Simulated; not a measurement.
Base system: Ni$_{3}$Sn$_{4}$ (space group C2/m, No. 12; non-magnetic).

```
Ni3Sn4
1.0
    6.15365    -2.04983     0.00000
    6.15365     2.04983     0.00000
   -1.37363     0.00000     5.08993
Ni Sn
3 4
Cartesian
  0.00000   0.00000   0.00000
  8.73607   0.00000   3.37940
  2.19760   0.00000   1.71052
  6.61550   0.00000   1.59277
  4.31817   0.00000   3.49716
  9.93804   0.00000   0.95733
  0.99563   0.00000   4.13260
```

Cartesian axes are those of the cell as printed.

Method: PBE, no SOC, earlier PAW set.

Strains are applied to the cell and any free atomic positions relax; under biaxial strain the out-of-plane vector relaxes too.

One change was made to it. Results:

```csv
quantity,base,after
"pressure (mean of the normal stresses, compression positive)",0.0 GPa,0.0 GPa
shortest interatomic distance,2.555 Å,2.556 Å
```

### Question
Which of these changes matches the shifts?
A. biaxial strain +3.03 %, plane normal [001], relaxed out of plane
B. biaxial strain −1.14 %, plane normal [001], relaxed out of plane
C. tensor shear ε_xy = +0.62 %
D. uniaxial strain ε_zz = −4.18 %
E. uniaxial strain ε_zz = +2.43 %

### Answer
C, tensor shear ε_xy = +0.62 %. For comparison, the pressure in the other runs: uniaxial strain ε_zz = +2.43 % gives -2.2 GPa; uniaxial strain ε_zz = −4.18 % gives 4.9 GPa; biaxial strain −1.14 %, plane normal [001], relaxed out of plane gives 1.3 GPa; biaxial strain +3.03 %, plane normal [001], relaxed out of plane gives -2.9 GPa.

Without a gap, meshes like the base's 11×11×8 leave anisotropic stresses uncertain by several tenths of a GPa, and small strain energies with them. No phonon test of stability was made. Starting moments died away, wholly or in part, for the base; another magnetic solution may exist. The final runs are not spin-polarised.
